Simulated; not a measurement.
Subject: the energy of one form of O over another. The value is E(A) − E(B), in meV per atom.

A: O (C2/m), 2 atoms in the cell; this is a structure built by hand that this text hasn't matched to a measured one; spin state with PBE: parallel moments, net moment 2.0 μB a cell, k-point mesh 14×14×14 on the run's own vectors.
```
CELL_PARAMETERS angstrom
     -3.06355    -1.79241    -0.01335
      3.06355    -1.79241     0.01335
      0.50798     1.79241     3.76554
ATOMIC_POSITIONS crystal
  O  0.87238 0.98061 0.85298
  O  0.12762 0.01939 0.14702
```

B: O (C2/m), 4 atoms in the cell; this is a structure built by hand that this text hasn't matched to a measured one; spin state with PBE: moments up on 2 and down on 2 atoms, net moment 0.0 μB a cell, k-point mesh 10×8×8 on the run's own vectors.
```
O
1.0
    0.00000    -3.74772     0.00000
   -4.36848     0.00000     0.73095
    2.06276     0.00000    -3.97946
O
4
Direct
  0.50000   0.42161   0.57412
  0.00000   0.07844   0.92592
  0.00000   0.92156   0.07408
  0.50000   0.57839   0.42588
```
Directions of the spins with PBE, in the order of the atoms (0 for none): + - - +.

Plane-wave PAW calculations with the program, its default PAW set, cutoff 420 eV, 500 eV for r2SCAN. The structures are at rest with PBE+D3(BJ); other levels are single points on them. HSE06 runs on coarser k-point meshes, mended by the PBE difference between the two meshes. Neutral cells; Fermi-Dirac smearing of at most 0.05 eV in the solids, energies taken to zero width. The lattices are those relaxed with PBE+D3(BJ), so at other levels the solids can be strained, which adds to the spread. A dispersion term (D3(BJ), or D4 for r2SCAN) was computed beside these levels and is taken off wherever the name lacks it. No zero-point or thermal terms. Spin states are those reached from the starting moments, not proven ground states. The spin orders are those of the cells' starts and needn't be alike or lowest, so part of the difference is magnetic.

Question: What is the computed value (r2SCAN)?

Answer: 13 meV/atom for A less B, so O (C2/m) (B) lies lower.

Question: How does the value move with the functional?

Answer: 
```csv
Level,value (meV/atom),less r2SCAN
PBE,10,-3
PBE+D3(BJ),28,15
r2SCAN+D4,20,7
HSE06,-38,-51
```

The levels shown span 66 meV/atom, from HSE06 (-38) to PBE+D3(BJ) (28). They disagree on the sign.
